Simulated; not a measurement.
The complex C on the N site + 1 H in metastable zinc-blende AlN (H started at the bond centre but relaxed to the open side of C, which keeps its four Al neighbours) and its isolated parts, with the Fermi level 1.70 eV above the valence-band maximum, each in its stable bound charge state.

Method: PBE, PAW (plane waves to 420 eV). Cell and caveats: 64-site cell; 2×2×2 shifted k-points; host gap 3.31 eV; charged states image-corrected; not converged in cell size.

```tsv
defect	charge	E_f, elements as references (eV)
C on the N site	−1	4.16
H interstitial started on N	+1	1.33
C on the N site + 1 H [H bound to C, on its open side]	0	3.53
```

Binding energy, the parts less the complex: 4.16 + 1.33 − (3.53) = 1.96 eV, bound.
